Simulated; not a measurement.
Surface energy of the (210) surface of fcc Au in its 1x1 cell, outermost plane spacing 0.93 Å in the ideal cut, worked from total energies, which count from the potentials' own zero.

Method: PBEsol, at the PBE geometry (plane waves to 420 eV, PAW).

Model: 12-atom slab, 10.2 Å thick at the start (thin: gaps and levels are the slab's own), 10x8x1 mesh, Fermi-Dirac 0.1 eV, dipole correction, single point; on the structure that PBE left under its start's symmetry; no spin, no spin-orbit, no U.

```tsv
quantity	value
slab, Au12	-156081.8284 eV
bulk cell, Au, on the slab's in-plane mesh	-13007.0735 eV
area of one face	19.322 Å²
```

Question: What surface energy follows, as the mean over the slab's two faces?

Answer: the slab holds N = 12 bulk cells, so E(slab) − N·E(bulk) = 3.054 eV. Divided by 2A = 38.64 Å² this is 79.0 meV/Å², and with 1 eV/Å² = 16.02 J/m², γ = 1.27 J/m².
